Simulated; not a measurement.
Formation enthalpy of L1₂ (Cu3Au-type) Pd₃Fe: levels of theory against measurement

Reference value: -0.166 ± 0.03 eV/atom (measured, 298 K, copied from a table, unchecked, not corrected to a static lattice; as tabulated in Wang et al. (2021), doi:10.1038/s41598-021-94550-5).

What do LDA, PBE, r²SCAN, B3LYP (VWN-RPA form), Hartree–Fock give, and how far is each from the reference?


| level (code) | value (eV/atom) | difference (eV/atom) |
|---|---|---|
| LDA | -0.049 | +0.117 |
| PBE | -0.102 | +0.064 |
| r²SCAN | -0.165 | +0.001 |
| B3LYP (VWN-RPA form) | -0.304 | -0.138 |
| Hartree–Fock | -0.806 | -0.640 |

The reference is too small against the doubts on it for a ranking. Within the reference's own bar: r²SCAN.

The reference isn't brought to a static lattice, while the calculations are for one, so the differences are not the levels' errors alone. Spin-polarised runs: LDA (parallel moments), PBE (parallel moments), r²SCAN (parallel moments), B3LYP (VWN-RPA form) (parallel moments), Hartree–Fock (parallel moments). Hartree–Fock: the cell is over a tenth larger than the published one: the level's own overestimate first of all, though another phase or state, or a fault of the published cell, is possible. Hartree–Fock: the fcc Pd that serves as reference has a cell well above its measured volume. The moments were set on Pd₃Fe and bcc Fe; fcc Pd was given none at any level, so a magnetic state of Pd, which r²SCAN, hybrids and Hartree–Fock can wrongly favour, was not tried. Each level is taken at its own relaxed cell. Cutoffs and k meshes differ between the levels. The program's density-functional and Hartree–Fock values are scalar-relativistic unless marked +SOC, with PAW data made under PBE.

Differences are worked out from the printed values.

The program is a first-principles code.
